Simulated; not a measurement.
**TiPt3, response to strain**

The parent structure is TiPt$_{3}$ in the Cu3Au type structure (space group Pm-3m, No. 221; relaxed with 0.1 eV smearing).

```xyz
4
Lattice="3.9482 0.0000 0.0000 0.0000 3.9482 0.0000 0.0000 0.0000 3.9482" Properties=species:S:1:pos:R:3 pbc="T T T"
Ti     0.0000     0.0000     0.0000
Pt     0.0000     1.9741     1.9741
Pt     1.9741     0.0000     1.9741
Pt     1.9741     1.9741     0.0000
```

Cartesian axes are those of the cell as printed.

Strains are applied to the cell and any free atomic positions relax; under biaxial strain the out-of-plane vector relaxes too.

All numbers come from PBE, PAW, 420 eV (no spin-orbit coupling).

Notes on the quantities. energy relative to the base: free energy F; in-plane stress: mean in-plane stress (compression positive).

```csv
case,out-of-plane strain,energy relative to the base,in-plane stress
base,–,0 meV/atom,–
"biaxial strain +0.50 %, plane normal [111], relaxed out of plane",-0.35 %,+1.1 meV/atom,-2.2 GPa
"biaxial strain +1.00 %, plane normal [111], relaxed out of plane",…,…,…
"biaxial strain +1.50 %, plane normal [111], relaxed out of plane",-1.05 %,+9.3 meV/atom,-6.2 GPa
"biaxial strain +2.00 %, plane normal [111], relaxed out of plane",-1.39 %,+16 meV/atom,-8.0 GPa
"biaxial strain +2.50 %, plane normal [111], relaxed out of plane",-1.74 %,+25 meV/atom,-9.6 GPa
```

Problem. What belongs in the blanks?

Solution. 
- biaxial strain +1.00 %, plane normal [111], relaxed out of plane, out-of-plane strain: -0.70 %
- biaxial strain +1.00 %, plane normal [111], relaxed out of plane, energy relative to the base: +4.2 meV/atom
- biaxial strain +1.00 %, plane normal [111], relaxed out of plane, in-plane stress: -4.3 GPa

Whether these cells are dynamically stable was not tested. The final runs are not spin-polarised.
